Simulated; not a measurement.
Defect migration in rutile TiO2: interstitial Al, charge state +3. The step: several atoms move together, Al the farthest; the atom moves 1.48 Å along (0.00, 0.00, 0.50) of the unit cell; the moving atom starts with neighbours 2 O at 1.79, 4 O at 1.98 Å and ends with 2 O at 1.79, 4 O at 1.98 Å. DFT values are from the program (plane-wave PAW, 420 eV unless said) in a cell of 72 host sites, spin-restricted, static, with no finite-size correction. The charge state is imposed; whether it is stable for some Fermi level was not computed. The two voids are equivalent in ideal rutile, yet the relaxed end lies 0.06 eV below the start in PBE (one k-point), where the backward barrier is 0.27 eV. A single k-point off the symmetry axes can treat equivalent voids differently, and the mesh's barrier lies midway between the two one-k-point barriers, so this difference is most likely an artefact of k-point sampling, which the other one-k-point barriers can share. Sites that were not tried may lie lower. For the PBE band: the saddle point's order was not checked, and it lies on a symmetry element of the cell, where a band can be held.

```tsv
Level	Forward barrier (eV)	Cost of the band or of the saddle's single point
CHGNet universal potential (has no charge state), its own band	0.27	-
PBE, one k-point at (0.250, 0.250, 0.250), band relaxed	0.21	roughly 60 core-minutes
PBE, a 2×2×2 k-point mesh shifted by half a step, same geometries	0.24	about 3 core-minutes (a rough figure)
r2SCAN at 500 eV, one k-point at (0.250, 0.250, 0.250), same geometries	…	around 2.3 core-minutes (rough)
```

Task: What belongs in the gaps?

Result: 
- r2SCAN at 500 eV, one k-point at (0.250, 0.250, 0.250), same geometries, Forward barrier (eV): 0.20

The program is a first-principles code.
